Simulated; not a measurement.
## SnS (Cmcm, No. 63, 4 atoms in the cell; start mp-559676; a measured phase of this formula has another space group): properties by level of theory

```csv
level (code),equilibrium volume per atom (Å³/atom),formation enthalpy (eV/atom)
LDA,22.37,-0.492
PBE,25.09,-0.461
PBEsol,23.04,-0.477
PBE-D3(BJ),23.35,-0.514
PBE-D4,23.34,-0.517
```

Caveats: a distance lies near a switch of the dispersion term, which can move the cell (PBE-D4); the relaxation could not lower the start's symmetry, so the cell can be a saddle point above a distorted one (LDA, PBE, PBEsol, PBE-D3(BJ), PBE-D4). The program's density-functional and Hartree–Fock values are scalar-relativistic unless marked +SOC, with PAW data made under PBE.

A start named mp-… is a Materials Project structure, which need not be a measured phase.

The program is an electronic-structure code.
